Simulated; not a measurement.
Take BaTe in the rock salt structure (space group Fm-3m, No. 225; a = 7.064 Å) as the base. Axes: x, y, z lie along the cube axes.

The change: compressive biaxial strain of 1.50 % in the plane normal to [001], as in epitaxy on a mismatched substrate; the out-of-plane cell vector and the atoms relax.

All numbers come from PBE, no spin-orbit coupling.

Task: Give the band edges at the high-symmetry points of the new zone, measured from its valence-band maximum.

Result: 
```json
[
 {"point": "Γ", "valence edge (eV)": "0.00", "conduction edge (eV)": "2.92"},
 {"point": "X", "valence edge (eV)": "-0.37", "conduction edge (eV)": "1.59"},
 {"point": "P", "valence edge (eV)": "-0.87", "conduction edge (eV)": "3.44"},
 {"point": "N", "valence edge (eV)": "-1.08", "conduction edge (eV)": "4.13"},
 {"point": "M", "valence edge (eV)": "-0.34", "conduction edge (eV)": "1.59"},
 {"point": "S", "valence edge (eV)": "-0.75", "conduction edge (eV)": "2.69"},
 {"point": "S₀", "valence edge (eV)": "-0.75", "conduction edge (eV)": "2.69"},
 {"point": "R", "valence edge (eV)": "-0.89", "conduction edge (eV)": "3.45"},
 {"point": "G", "valence edge (eV)": "-0.89", "conduction edge (eV)": "3.45"}
]
```

The gap is 1.59 eV, indirect, Γ → X.

Spin-orbit coupling, missing from the scalar runs, can matter with Te. No phonon test of stability was made. k-point labels follow each cell's own Brillouin zone.
